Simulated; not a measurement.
A run: Al with a change (biaxial strain −1.71 %, plane normal [111], relaxed out of plane); DFT with PBE, PAW potentials and a 420 eV plane-wave cutoff, no spin-orbit coupling, earlier PAW set.

Input:

Input:
```yaml
crystal:
  lattice:
    - [2.8083866171, 0, 0]
    - [1.4041933085, 2.4321341541, 0]
    - [1.4041933085, -0.8107113847, 2.3528777559]
  atoms:
    - { symbol: Al, position: [0, 0, 0] }
basis: { ecutwfc: 420, ecutrho_ratio: 4, xc_grid: 2, fft_grid_basis: typed }
kpoints: { mp_grid: { grid: [28, 28, 28] } }
hamiltonian:
  xc: pbe
  dispersion: none
  pseudopotentials: { paw: { folder: ./paw }, kind: paw }
scf: { occupations: { method: fermi_dirac, width: 0.1 } }
relax: { f_tol: 0.005, max_steps: 50, cell: { stress_tol: 0.01, fix: [a, b, gamma] } }
output: { forces: true, stress: true }
checkpoint: { write: state.ck, write_every: 1000 }
```

Output (explanatory and most iteration lines left out):

```
Relaxation: its limit of steps is 50 (relax.max_steps)
Pseudopotential: Al, paw, valence charge 3
Crystal: 1 atoms, lattice volume = 16.071 Å³
Basis set: ecut = 420 eV, 331 PW (Γ), exchange–correlation on 40×40×40 points (8 copies of the dense FFT grid, shifted against one another)
Bands: 6, of which v1, the nominal top of the filled ones, is band 2 counted from 1 (1 counted from 0)
Symmetry: 12 space group operations
Space group: R-3m (ITA 166), of the structure as read, at distance tolerance 2.5e-5 Å
k-points: 2045 of 21952
Functional: x = pbe(κ = 0.804, μ = 0.2195149727645171), c = pbe(β = 0.06672455060314922)
SCF iter   1: F=—  HF=-537.541129 eV  |F-HF|=—  |Δ(HF+E_count)|=         —  Δρ=2.32e-2  dr2=9.05e-2  ethr=3.10e-3  ⟨swp⟩=4.3  Hψ=102724  notcnv=0
SCF iter   2: F=—  HF=-537.517477 eV  |F-HF|=—  |Δ(HF+E_count)|=   2.37e-2  Δρ=1.13e-2  dr2=2.14e-2  ethr=3.02e-3  ⟨swp⟩=1.7  Hψ=30332  notcnv=0  defer=93
SCF 1 converged in 5 iterations: F = -537.505462 eV  dr2 = 2.12e-10
relax step   1: F+E_penalty+E_count = -537.50546216 eV  Δ(F+E_penalty+E_count) = +0.000e0 eV  max|allowed force component| = 0.000e0 eV/Å  Δτ_max = 0.0000 Å  P = +2.209 GPa  Ω = 16.071 Å³  fix = [a, b, gamma]  reactions: a +2.789, b +2.789 GPa  (5 SCF iters, dr2 threshold 1.00e-7 eV, accepted)
[... steps on the carried basis left out ...]
relax step   5: F+E_penalty+E_count = -537.50590927 eV  Δ(F+E_penalty+E_count) = +2.948e-7 eV  max|allowed force component| = 0.000e0 eV/Å  Δτ_max = 0.0000 Å  P = +1.534 GPa  Ω = 16.209 Å³  energy of the carried Pulay correction = -3.499e-7 eV  fix = [a, b, gamma]  reactions: a +2.301, b +2.301 GPa  (3 SCF iters, dr2 threshold 3.32e-10 eV, accepted)
Crystal: 1 atoms, lattice volume = 16.209 Å³
SCF iter   1: F=—  HF=-537.505918 eV  |F-HF|=—  |Δ(HF+E_count)|=         —  Δρ=4.99e-7  dr2=2.33e-11  ethr=4.37e-9  ⟨swp⟩=3.2  Hψ=143325  notcnv=0
SCF iter   2: F=—  HF=-537.505910 eV  |F-HF|=—  |Δ(HF+E_count)|=   8.71e-6  Δρ=2.55e-7  dr2=7.54e-12  ethr=7.77e-13 (applied; sched 1.00e-12)  ⟨swp⟩=2.9  Hψ=18506  notcnv=0
SCF 6 converged in 4 iterations: F = -537.505910 eV  dr2 = 1.22e-13
SCF converged after 4 iterations
Free energy (F): -537.505910 eV
Internal energy: -537.492872 eV  (E = F + TS)
E sigma→0 (E₀):  -537.499391 eV
Entropy (-TS):   -0.013038 eV (-13.038 meV/atom)
Fermi energy:    8.123733 eV
--- Forces (eV/Å), atoms counted from 1 ---
  atom   1  Al     0.00000000     0.00000000     0.00000000
--- Stress (GPa, compression-positive) ---
        2.300856      -0.000000       0.000000
       -0.000000       2.300856      -0.000000
        0.000000      -0.000000       0.000155
  P = ⅓ Tr σ = 1.5340 GPa (15.340 kbar)
--- Relaxed structure (4 steps of the walk, 4 accepted, 2 SCFs on fresh bases) ---
  cell:  # Å, volume = 16.2085 Å³
    - [2.808386617124918, 2.8867493095216175e-11, 3.978651808984874e-11]
    - [1.4041933085374587, 2.4321341540928545, 1.9893323267919022e-11]
    - [1.4041933085371736, -0.8107113846783731, 2.3730047726033554]
  atoms:
    - { symbol: Al, position: [0.0, 0.0, 0.0] }
```

Whether these cells are dynamically stable was not tested. The cell was made from Al in the fcc (Cu type) structure (space group Fm-3m, No. 225) by this change: biaxial strain −1.71 %, plane normal [111], relaxed out of plane.
